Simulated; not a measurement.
# A computed series for WC: response to strain

Start from WC (space group P-6m2, No. 187; a = 2.923 Å, c = 2.846 Å; relaxed with 0.1 eV smearing). Axes: x lies along a and z along c of the hexagonal cell.

Strains are applied to the cell and any free atomic positions relax; under stress the whole cell relaxes.

The values are results of PBE (PAW; 420 eV plane waves; no spin-orbit coupling), earlier PAW set, not measurements.

Candidates:
(a) uniaxial strain ε_xx = +5.48 %
(b) isotropic strain +5.47 %
(c) uniaxial stress, 2 GPa tension along x
(d) isotropic strain −0.59 %

Notes on the quantities. energy relative to the base: free energy F.

Task: Order them by energy relative to the base, lowest first.

Result: (c) uniaxial stress, 2 GPa tension along x (+0.2 meV/atom), (d) isotropic strain −0.59 % (+4.1 meV/atom), (a) uniaxial strain ε_xx = +5.48 % (+61 meV/atom), (b) isotropic strain +5.47 % (+0.287 eV/atom)

Beyond what the load breaks, stability against distortions was not tested. All final runs are without spin polarisation.
